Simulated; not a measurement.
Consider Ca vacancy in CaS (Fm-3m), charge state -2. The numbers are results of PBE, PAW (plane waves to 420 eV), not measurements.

64-site cell at the relaxed PBE lattice, the Γ point alone, smearing 0.01 eV, spin-restricted, no finite-size correction. Energies are static. The charge state is imposed; whether it is stable for some Fermi level was not computed. Forms of the defect that were not tried may lie lower.

Barriers: single points on a 2×2×2 k-point mesh shifted by half a step at the bands' geometries (they differ from the bands' own by up to 0.12 eV, and are uncertain by about as much).

The step: one Ca atom jumps into the vacancy from a nearby Ca site. Atoms about the jump, Cartesian Å from the middle of the jump, before and after:

```csv
atom,x0,y0,z0,x1,y1,z1
Ca1,0.00,1.36,1.36,0.00,-1.36,-1.36
S2,0.00,1.55,-1.43,0.00,1.43,-1.55
S3,0.00,-1.43,1.55,0.00,-1.55,1.43
S4,-2.86,1.43,1.43,-2.98,1.43,1.43
S5,-2.98,-1.43,-1.43,-2.86,-1.43,-1.43
Ca6,-2.79,1.36,-1.43,-2.79,1.43,-1.36
Ca7,-2.79,-1.43,1.36,-2.79,-1.36,1.43
Ca8,2.79,1.36,-1.43,2.79,1.43,-1.36
Ca9,2.79,-1.43,1.36,2.79,-1.36,1.43
S10,2.86,1.43,1.43,2.98,1.43,1.43
S11,2.98,-1.43,-1.43,2.86,-1.43,-1.43
```

Where do these atoms stand at the saddle point, and how high is it?


```csv
atom,x,y,z
Ca1,-0.49,0.00,0.00
S2,0.02,1.76,-1.76
S3,0.02,-1.75,1.75
S4,-2.80,1.30,1.29
S5,-2.80,-1.29,-1.30
Ca6,-2.95,1.57,-1.57
Ca7,-2.95,-1.57,1.57
Ca8,2.82,1.46,-1.46
Ca9,2.82,-1.45,1.45
S10,2.92,1.37,1.36
S11,2.92,-1.36,-1.37
```
It lies 1.83 eV above the start and 1.83 eV above the end. The check of the saddle point's order was inconclusive, and it lies on a symmetry element of the cell, where a band can be held. Symmetry-equivalent saddle points exist between the same ends.
